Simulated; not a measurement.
A computed series for Mg2Ge: pressure series

Base system: Mg₂Ge in the anti-fluorite structure (space group Fm-3m, No. 225).

```xyz
3
Lattice="0.0000 3.2106 3.2106 3.2106 0.0000 3.2106 3.2106 3.2106 0.0000" Properties=species:S:1:pos:R:3 pbc="T T T"
Ge     0.0000     0.0000     0.0000
Mg     1.6053     1.6053     1.6053
Mg     4.8159     4.8159     4.8159
```

Cell and atoms are relaxed at each pressure.

Level of theory: DFT with PBE, PAW potentials and a 420 eV plane-wave cutoff, no SOC.

| pressure (GPa) | volume per atom (Å³/atom) |
|---|---|
| -2 | 23.061 |
| -1 | ? |
| 0 | 22.064 |
| 0.3 | 21.933 |
| 0.7 | 21.764 |
| 1.5 | 21.446 |
| 3 | 20.904 |
| 5 | 20.276 |

Fit the third-order Birch–Murnaghan form P(V) = (3B₀/2)[(V₀/V)^(7/3) − (V₀/V)^(5/3)]·[1 + (3/4)(B₀′ − 4)((V₀/V)^(2/3) − 1)] (squares taken in P) to the rows shown and predict the withheld row.

Least squares on the printed values gives V₀ = 22.065 Å³/atom, B₀ = 49.6 GPa, B₀′ = 4.1; this predicts 22.534 Å³/atom, and the run gives 22.535 Å³/atom, in agreement.

Load acts through the strain it causes; cell and atoms are relaxed under it. Stability against distortions was not tested. No other phases were tried under pressure.
